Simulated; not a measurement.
Take Mg$_{2}$Sn (space group Fm-3m, No. 225; a = 6.664 Å; relaxed with 0.1 eV smearing) as the base.

Structures relaxed with LDA (PAW, no spin-orbit coupling).

Base:

Simulated powder pattern, Mo Kα, λ = 0.71073 Å (kinematic, ideal powder, no thermal factors, no anomalous dispersion; the 10 strongest lines at most, above 2 %, up to 2θ = 40°):

```json
[
 {"2θ (°)": "10.60", "I/Imax (%)": "100", "hkl": "(111)"},
 {"2θ (°)": "12.25", "I/Imax (%)": "17", "hkl": "(200)"},
 {"2θ (°)": "17.35", "I/Imax (%)": "89", "hkl": "(220)"},
 {"2θ (°)": "20.37", "I/Imax (%)": "56", "hkl": "(311)"},
 {"2θ (°)": "24.63", "I/Imax (%)": "17", "hkl": "(400)"},
 {"2θ (°)": "26.88", "I/Imax (%)": "25", "hkl": "(331)"},
 {"2θ (°)": "30.29", "I/Imax (%)": "35", "hkl": "(422)"},
 {"2θ (°)": "32.17", "I/Imax (%)": "19", "hkl": "(511)"},
 {"2θ (°)": "36.78", "I/Imax (%)": "18", "hkl": "(531)"},
 {"2θ (°)": "39.42", "I/Imax (%)": "14", "hkl": "(620)"}
]
```

Perturbation: every lattice vector is shortened by 0.50 %, atoms relaxed at fixed cell.

After the change:

Simulated powder pattern, Mo Kα, λ = 0.71073 Å (kinematic, ideal powder, no thermal factors, no anomalous dispersion; the 10 strongest lines at most, above 2 %, up to 2θ = 40°):

| 2θ (°) | I/Imax (%) | hkl |
|---|---|---|
| 10.65 | 100 | (111) |
| 12.31 | 17 | (200) |
| 17.44 | 89 | (220) |
| 20.48 | 56 | (311) |
| 24.76 | 17 | (400) |
| 27.02 | 25 | (331) |
| 30.44 | 34 | (422) |
| 32.34 | 19 | (511) |
| 36.97 | 18 | (531) |
| 39.63 | 14 | (620) |

The indices refer to the base's conventional cell; one index is shown for lines that coincide.

The cells carry an imposed strain or load. No phonon test of stability was made.
